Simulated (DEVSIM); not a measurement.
System: Schottky contact on p-type In0.49Ga0.51P, at 300 K.

| layer (left to right) | material | thickness (μm) | Na (cm⁻³) | τn (s) | τp (s) |
|---|---|---|---|---|---|
| 1 | In0.49Ga0.51P | 0.570 | 1.5e16 | 7.3e-9 | 7.3e-9 |

Left contact: Schottky, work function 5.11 eV, emission velocity 4.1e6 cm/s. Right contact: ohmic. Voltage is applied to the left contact. Recombination: SRH at mid-gap, radiative, Auger. Mobility is μmin + (μ − μmin)/(1 + (N/Nref)^α).

The device is made up for the run: typed textbook-type constants, with dimensions and the other settings drawn at random. Values at 300 K.

| parameter | In0.49Ga0.51P |
|---|---|
| gap (eV) | 1.89 |
| affinity (eV) | 4 |
| permittivity | 11.8 |
| Nc (cm⁻³) | 9e17 |
| Nv (cm⁻³) | 1.3e19 |
| μn (cm²/Vs) | 1500 |
| μp (cm²/Vs) | 80 |
| μn,min | 400 |
| μp,min | 15 |
| Nref,n | 2e16 |
| Nref,p | 1.5e17 |
| αn | 0.7 |
| αp | 0.8 |
| B (cm³/s) | 1e-10 |
| Cn (cm⁶/s) | 3e-30 |
| Cp (cm⁶/s) | 3e-30 |

DEVSIM, 1D drift-diffusion, Boltzmann statistics, complete ionisation; no tunnelling, impact ionisation, image-force lowering or self-heating. Metal contacts follow the ideal Schottky-Mott rule: no Fermi-level pinning, no interface dipoles.

Task: Tabulate band edges, carrier densities and field at zero bias.

Result: Energies count from the Fermi level of the right contact; mesh points crowd at the junctions.

```tsv
x (μm)	Ec (eV)	Ev (eV)	n (cm⁻³)	p (cm⁻³)	field (V/cm)
0.000	1.110	-0.780	< 1e2	1000000	52000
0.006600	1.144	-0.746	< 1e2	3800000	50000
0.01486	1.184	-0.706	< 1e2	1.8e7	48000
0.02330	1.224	-0.666	< 1e2	8.4e7	46000
0.04055	1.300	-0.590	< 1e2	1.6e9	42000
0.05732	1.368	-0.522	< 1e2	2.2e10	38000
0.07830	1.444	-0.446	< 1e2	4.1e11	34000
0.1147	1.551	-0.339	< 1e2	2.6e13	25000
0.1436	1.614	-0.276	< 1e2	3.0e14	19000
0.1862	1.674	-0.216	< 1e2	3.1e15	9700
0.2395	1.705	-0.185	< 1e2	1.0e16	2900
0.3180	1.714	-0.176	< 1e2	1.4e16	310
0.3738	1.715	-0.175	< 1e2	1.5e16	60
0.4184	1.715	-0.175	< 1e2	1.5e16	16
0.4593	1.715	-0.175	< 1e2	1.5e16	≈ 0
0.4868	1.715	-0.175	< 1e2	1.5e16	≈ 0
0.5088	1.715	-0.175	< 1e2	1.5e16	≈ 0
0.5263	1.715	-0.175	< 1e2	1.5e16	≈ 0
0.5444	1.715	-0.175	< 1e2	1.5e16	≈ 0
0.5532	1.715	-0.175	< 1e2	1.5e16	≈ 0
0.5618	1.715	-0.175	< 1e2	1.5e16	≈ 0
0.5700	1.715	-0.175	< 1e2	1.5e16	≈ 0
```
